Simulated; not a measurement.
The reference is SrTiO3 in the cubic perovskite structure (space group Pm-3m, No. 221; a = 3.8911 Å).

Perturbation: Se takes the place of O on all its sites, then cell and atoms are relaxed.

Levels (PAW): PBEsol (420 eV, no spin-orbit coupling); r2SCAN (500 eV, no SOC).

The geometry is relaxed with PBEsol.

| Property | Result |
|---|---|
| PBEsol pressure | 0.0 GPa |

Question: How does going to r2SCAN change the pressure?

Answer: The pressure goes from zero to 2.5 GPa.

Single points use the geometry relaxed with PBEsol. Their cutoffs differ, which shifts pressures a little. Whether these cells are dynamically stable was not tested. As relaxed here, SrTiSe3 is a hypothetical phase, not in the database extracts checked. All final runs are without spin polarisation. Many cubic perovskites are stable only at high temperature; tilts and polar distortions were not tested. SrTiSe3 has a high density of states at the Fermi level and may be magnetic at this level.
